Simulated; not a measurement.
MoS2 on hBN (MoS2 trigonal-prismatic (1H); layers strained to one cell), space group P3.

MoS2 on hBN (MoS2 trigonal-prismatic (1H); layers strained to one cell): a = b = 11.4969 Å, c = 24.5700 Å, α = β = 90.00°, γ = 120.00°

All values below come from PBE+D3(BJ) (plane waves to 420 eV, PAW). Spin–orbit coupling is left out; the runs are not spin-polarised; PBE gaps are too small against experiment. Its k-point mesh 3×3×1, Fermi–Dirac width 0.01 eV. A dipole correction is on.

Q: List the levels next to the gap at Γ of this cell's own (folded) zone, from the top of the valence band (the table ends after a fixed count of bands, which can cut a degenerate set).

A: 
```
band  E − E_v (eV)
----  ------------
v4          -0.453
v3          -0.145
v2          -0.145
v1           0.000
c1           2.011
c2           2.011
c3           2.011
c4           2.012
```
